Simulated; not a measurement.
HfO2 with two functionals, biaxial strain +0.28 %, plane normal [001], relaxed out of plane

Take HfO₂ in the fluorite structure (space group Fm-3m, No. 225; a = 5.098 Å) as the base. Axes: x, y, z lie along the cube axes.

(Cell as relaxed with PBE.)

Levels (PAW, earlier PAW set): PBE (420 eV, spin-orbit coupling left out); r2SCAN (500 eV, without spin-orbit coupling).

Each level relaxes its own structure.

| base | PBE | r2SCAN |
|---|---|---|
| volume per atom | 11.04 Å³ | 10.79 Å³ |
| lattice parameter a | 5.098 Å | 5.059 Å |
| band gap | 3.75 eV | 4.30 eV |

The change: biaxial strain +0.28 %, plane normal [001], relaxed out of plane (Cartesian); in-plane vectors clamped, the third vector and the atoms free.

```csv
quantity,PBE,r2SCAN
shift of the gap caused by the change,-0.04 eV,-0.04 eV
mean in-plane stress (compression positive),-1.7 GPa,-1.9 GPa
volume per atom,11.09 Å³,10.84 Å³
```

PBE's in-plane stress lies 0.2 GPa above r2SCAN's; PBE's volume per atom lies 0.25 Å³ above r2SCAN's (2.3 %); the two agree on the shift of the gap caused by the change. Neither level is exact; r2SCAN is the comparison here, not a measurement.

With Hf present, leaving out spin-orbit coupling can change the band edges. Whether these cells are dynamically stable was not tested. This is not the structure that HfO2 has at room temperature and ambient pressure.
